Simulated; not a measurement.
The reference is a 15-atom supercell of LaAlO3 in the cubic perovskite structure (space group Pm-3m, No. 221; a = 3.812 Å) at its relaxed geometry.

The values are results of PBE/PAW, spin-orbit coupling left out, not measurements.

Before the change:

The pressure comes out as 0.0 GPa.

Perturbation: one La atom is replaced by O, atoms relaxed at fixed cell, starting from a slightly rattled geometry.

Tabulated Pauling electronegativity and covalent radius: La 1.10, 2.07 Å; O 3.44, 0.66 Å.

### Question
Estimate the effect on the largest displacement of a host atom from its site in the perfect cell and pressure.

### Answer
The largest displacement of a host atom from its site in the perfect cell is 0.12 Å; the pressure goes from zero to -1.3 GPa.

The magnetic state is the one reached from the starting moments; the real material's order can differ, and small cells can't hold many antiferromagnetic ones. In so small a cell the defect repeats every few ångströms: this is an ordered compound, not a dilute defect. A case with no gap was solved on a k-mesh chosen for an insulator, which is coarse for it. Many cubic perovskites are stable only at high temperature; tilts and polar distortions were not tested. The defect cell is spin-polarised and ends with 5.0 μB.
